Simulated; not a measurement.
# Evanescent states of RbCl (Fm-3m, rock salt, 2 atoms a cell, 36.2 Å³ an atom) along the normal of (111)

Calculation: r2SCAN (plane waves, PAW).

The gap is the functional's own, uncorrected, and κ follows it; spin-orbit coupling is left out. Mid-gap means the computed energy nearest the middle.

Energies count from the valence-band top; κ is the least over a 12×12 mesh across the current.

| E (eV) | κ (1/Å) | where |
|---|---|---|
| 0.13 | 0.179 | Γ |
| 0.39 | 0.289 | Γ |
| 0.65 | 0.350 | Γ |
| 0.91 | 0.390 | Γ |
| 1.17 | 0.416 | Γ |
| 1.43 | (withheld) | Γ |
| 1.69 | (withheld) | Γ |
| 1.95 | (withheld) | Γ |
| 2.21 | (withheld) | Γ |
| 2.47 | (withheld) | Γ |
| 2.73 | (withheld) | Γ |
| 2.99 | (withheld) | Γ |
| 3.25 | (withheld) | Γ |
| 3.51 | (withheld) | Γ |
| 3.77 | (withheld) | Γ |
| 4.03 | (withheld) | Γ |
| 4.29 | 0.346 | Γ |
| 4.55 | 0.314 | Γ |
| 4.81 | 0.275 | Γ |
| 5.07 | 0.225 | Γ |
| 5.33 | 0.155 | Γ |

**Question.** Complete the blanks.

**Answer.** 
- 1.43, κ (1/Å): 0.435
- 1.69, κ (1/Å): 0.446
- 1.95, κ (1/Å): 0.453
- 2.21, κ (1/Å): 0.455
- 2.47, κ (1/Å): 0.453
- 2.73, κ (1/Å): 0.448
- 2.99, κ (1/Å): 0.439
- 3.25, κ (1/Å): 0.427
- 3.51, κ (1/Å): 0.412
- 3.77, κ (1/Å): 0.394
- 4.03, κ (1/Å): 0.372
